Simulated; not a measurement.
The reference is Mg$_{2}$Ge in the anti-fluorite structure (space group Fm-3m, No. 225; a = 6.364 Å).

Level of theory: DFT with PBEsol, PAW potentials and a 420 eV plane-wave cutoff, without spin-orbit coupling.

Base values:

The volume per atom is 21.48 Å³ and the band gap is 0.08 eV.

One thing is altered: Sn takes the place of Ge on all its sites; the structure is relaxed again.

Tabulated Pauling electronegativity and covalent radius: Ge 2.01, 1.20 Å; Sn 1.96, 1.39 Å.

Task: How does this affect the volume per atom and band gap?

Result: The volume per atom goes up by 4.10 Å³, from 21.48 Å³ to 25.58 Å³; the band gap changes from 0.08 eV to zero.

Whether these cells are dynamically stable was not tested. Both Mg2Ge and Mg2Sn are semiconductors in experiment: PBEsol underestimates band gaps, and the zero gap of Mg2Sn is the functional's error rather than a property of the material.
